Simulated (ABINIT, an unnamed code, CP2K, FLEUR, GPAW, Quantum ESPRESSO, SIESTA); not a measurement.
# One structure in several programs: ZnO (P6_3mc, 4 atoms in the cell)

Self-consistent single point.

```
CELL_PARAMETERS angstrom
      3.23735     0.00000     0.00000
     -1.61868     2.80363     0.00000
      0.00000     0.00000     5.22206
ATOMIC_POSITIONS crystal
  Zn 0.66667 0.33333 0.50059
  Zn 0.33333 0.66667 0.00059
  O  0.66667 0.33333 0.87972
  O  0.33333 0.66667 0.37972
```

Shared settings, as the unnamed code writes them: kpoints.mp_grid.grid = 8 8 5; scf.occupations.method = fermi_dirac; scf.occupations.width = 0.02 eV. Potentials and cutoffs stand in the table.

```csv
code,model,pressure (GPa),gap on the mesh (eV),cutoff
CP2K,"PBEsol, GPW, DZVP-MOLOPT-SR-GTH basis, GTH-PBE potentials (GTH_POTENTIALS)",1.61,0.612,grid 600 Ry
ABINIT,"PBEsol, PAW (JTH v2.0 PBE PAW, files made for PBE)",-1.44,0.681,30 Ha
SIESTA,"GGA PBEsol, numerical atomic orbitals DZP, PseudoDojo PBEsol standard norm-conserving potentials (rewritten from UPF to PSML)",-7.42,1.011,grid 300 Ry
GPAW,"PBEsol, GPAW PAW datasets PBEsol (made by gpaw-setup)",–,0.688,950 eV
unnamed code,"PBEsol, PAW files made with PBE",-1.23,0.694,default
FLEUR,"PBEsol, all-electron FLAPW (FLEUR), scalar-relativistic valence",–,0.722,Kmax 4.7 1/bohr
Quantum ESPRESSO,"PBEsol, GBRV 1.5 ultrasoft (PBESOL) pseudopotentials",-0.83,0.716,50 Ry
```

A dash marks a value that a program does not give, or that is left out as unsure.

Gaps are read on the mesh.

The spread over the programs that give each value: pressure within 9.03 GPa; gap on the mesh within 0.399 eV.

CP2K and SIESTA use small atom-centred bases, whose incompleteness enters pressures, forces and empty levels differently from a plane-wave cutoff. FLEUR treats all electrons, but the usual bases taken here (sphere radii, linearisation, local orbitals, empty states) were not tested for convergence, so the values are no reference for the others. The unnamed code's pressure is given at a fixed set of plane waves, as the other plane-wave codes print theirs; with its correction for the finite basis it is -0.75 GPa (the shift of 0.48 GPa shows how far the cutoff is from converged). The pressure of GPAW is left out: its cutoff lies under the one at which its stress was checked. In the pressure, CP2K (by 2.84) and SIESTA (by 6.19) lie more than 1 GPa from the median of the plane-wave programs. In the gap, SIESTA (by 0.320) lies more than 0.12 eV from the median of the plane-wave programs.

The starting cell comes from a database of computed structures (which also holds hypothetical and non-ambient phases and stackings), without a prior relaxation at this level.

Keys are those of the unnamed code.
